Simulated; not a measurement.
A structure of NiSi (MnP type start, 16-atom cell) (held in this type by symmetry, stable or not) off equilibrium:

```
CELL_PARAMETERS angstrom
     -5.14154     3.32130     0.00000
      5.14154     3.32130     0.00000
      0.00000    -3.32130    -5.56978
ATOMIC_POSITIONS crystal
  Si 0.67330 0.49439 0.41768
  Si 0.17329 0.99438 0.41768
  Si 0.82671 0.00562 0.58232
  Si 0.32671 0.50562 0.58232
  Si 0.74438 0.42329 0.91768
  Si 0.24438 0.92329 0.91768
  Si 0.75561 0.07670 0.08232
  Si 0.25561 0.57670 0.08232
  Ni 0.52677 0.03472 0.31148
  Ni 0.02677 0.53472 0.31148
  Ni 0.97323 0.46528 0.68852
  Ni 0.47323 0.96528 0.68852
  Ni 0.78472 0.77677 0.81148
  Ni 0.28472 0.27676 0.81148
  Ni 0.71528 0.72323 0.18852
  Ni 0.21528 0.22324 0.18852
```

All values below come from PBE (plane waves to 420 eV, PAW). Scalar-relativistic, without spin–orbit coupling; the runs are not spin-polarised. Its k-point mesh 6×6×6, Fermi–Dirac width 0.05 eV.

Question: What forces act on the atoms (eV/Å, in the order given), and what is the pressure?

Answer: 
| atom | Fx | Fy | Fz |
|---|---|---|---|
| Si1 | 0.007 | 0.000 | 0.057 |
| Si2 | 0.007 | 0.000 | 0.057 |
| Si3 | -0.007 | 0.000 | -0.057 |
| Si4 | -0.007 | 0.000 | -0.057 |
| Si5 | -0.007 | 0.000 | 0.057 |
| Si6 | -0.007 | 0.000 | 0.057 |
| Si7 | 0.007 | 0.000 | -0.057 |
| Si8 | 0.007 | 0.000 | -0.057 |
| Ni9 | 0.049 | 0.000 | -0.084 |
| Ni10 | 0.049 | 0.000 | -0.084 |
| Ni11 | -0.049 | 0.000 | 0.084 |
| Ni12 | -0.049 | 0.000 | 0.084 |
| Ni13 | -0.049 | 0.000 | -0.084 |
| Ni14 | -0.049 | 0.000 | -0.084 |
| Ni15 | 0.049 | 0.000 | 0.084 |
| Ni16 | 0.049 | 0.000 | 0.084 |

Pressure: 5.23 GPa.
